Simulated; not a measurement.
**Response to strain in Li**

Take Li in the bcc (W type) structure (space group Im-3m, No. 229) as the base.

```yaml
crystal:
  lattice:
    - [-1.73874, 1.73874, 1.73874]
    - [1.73874, -1.73874, 1.73874]
    - [1.73874, 1.73874, -1.73874]
  atoms:
    - { symbol: Li, position: [0.00000, 0.00000, 0.00000] }
```

Cartesian axes are those of the cell as printed.

Strains are applied to the cell and any free atomic positions relax; under biaxial strain the out-of-plane vector relaxes too; under stress the whole cell relaxes.

Level of theory: r2SCAN, no SOC.

Notes on the quantities. energy relative to the base: free energy F; pressure: mean of the normal stresses, compression positive.

| variant | shortest interatomic distance | energy relative to the base | pressure |
|---|---|---|---|
| base | 3.012 Å | 0 meV/atom | 0.0 GPa |
| biaxial strain −2.19 %, plane normal [001], relaxed out of plane | 3.004 Å | +0.5 meV/atom | 0.1 GPa |
| biaxial strain +0.68 %, plane normal [001], relaxed out of plane | 3.012 Å | 0.0 meV/atom | 0.0 GPa |
| biaxial strain +0.76 %, plane normal [001], relaxed out of plane | 3.013 Å | 0.0 meV/atom | 0.0 GPa |
| biaxial strain −0.46 %, plane normal [111], relaxed out of plane | 3.000 Å | +0.1 meV/atom | 0.1 GPa |
| uniaxial strain ε_yy = −5.68 % | 2.956 Å | +3.2 meV/atom | 0.8 GPa |
| uniaxial strain ε_yy = −1.11 % | 3.000 Å | +0.1 meV/atom | 0.1 GPa |
| uniaxial strain ε_yy = −0.74 % | 3.004 Å | 0.0 meV/atom | 0.1 GPa |
| uniaxial stress, 3 GPa tension along z | 2.915 Å | +33 meV/atom | – |
| tensor shear ε_xz = +0.63 % | 2.999 Å | +0.1 meV/atom | 0.0 GPa |

Without a gap, meshes like the base's 19×19×19 leave anisotropic stresses uncertain by several tenths of a GPa, and small strain energies with them. Stability under load was not tested beyond the relaxation. Under uniaxial stress, 3 GPa tension along z the cell changed shape so far that it is another structure.
